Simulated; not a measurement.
We consider CrC (Fm-3m, No. 225, 2 atoms in the cell; start mp-579), described by PBEsol (PAW).

Run with plane-wave cutoff 520 eV, 24×24×24 k mesh, Fermi–Dirac smearing 0.05 eV, spin-polarised start, scalar-relativistic PAW data made under PBE.

Cell (relaxed at this level):

```yaml
crystal:
  lattice:
    - [0.00000, 2.01673, 2.01673]
    - [2.01673, 0.00000, 2.01673]
    - [2.01673, 2.01673, 0.00000]
  atoms:
    - { symbol: Cr, position: [0.50000, 0.50000, 0.50000] }
    - { symbol: C, position: [0.00000, 0.00000, 0.00000] }
```

**Question.** Estimate the bulk modulus that the calculation returns.

**Answer.** 
- bulk modulus = 254 GPa

The run finds no gap.

Note: the magnetic order was assumed, not searched for or taken from measurement; the bulk modulus is −V dP/dV from two relaxed cells at ±2 % in volume, and it spans a loss of magnetism: the ferromagnetic-like moment is 0.88 μB per cell in the expanded cell, 0.65 μB at the relaxed volume and zero in the compressed cell, so the value belongs to no single magnetic state; the relaxation could not lower the start's symmetry, so the cell can be a saddle point above a distorted one.

Computed values are for the static lattice.

The relaxation alone cost very roughly 3 core-minutes of CPU time.

A start named mp-… is a Materials Project structure, which need not be a measured phase.
